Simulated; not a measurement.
Rutile MgH₂, treated with HSE06 (plane waves, PAW).

Total energies, extrapolated to zero smearing (they compare only within this program, potentials and cutoff; free atoms with spin allowed, lowest state found):

```json
[
 {"system": "rutile MgH₂, relaxed", "energy (eV/atom)": "-652.1803"},
 {"system": "free Mg atom", "energy (eV/atom)": "-1922.5520"},
 {"system": "free H atom", "energy (eV/atom)": "-13.6331"}
]
```

### Question
Work out the cohesive energy per atom.

### Answer
E_coh = [1 × (-1922.5520) + 2 × (-13.6331)]/3 − (-652.1803) = 2.24 eV/atom. The reference value is 2.26 ± 0.003 eV/atom (measured, 0 K, zero-point energy not removed; as tabulated in Pozzo and Alfè (2008), arXiv:0801.2865), a difference of -0.02 eV/atom. This is not the functional's true miss: the computed value is static, and the zero-point energy of the light hydrogen atoms, which would lower it, is much larger than this difference. Like for like, HSE06 binds MgH₂ too weakly by clearly more than the plain difference suggests.

The PAW data were made under PBE.
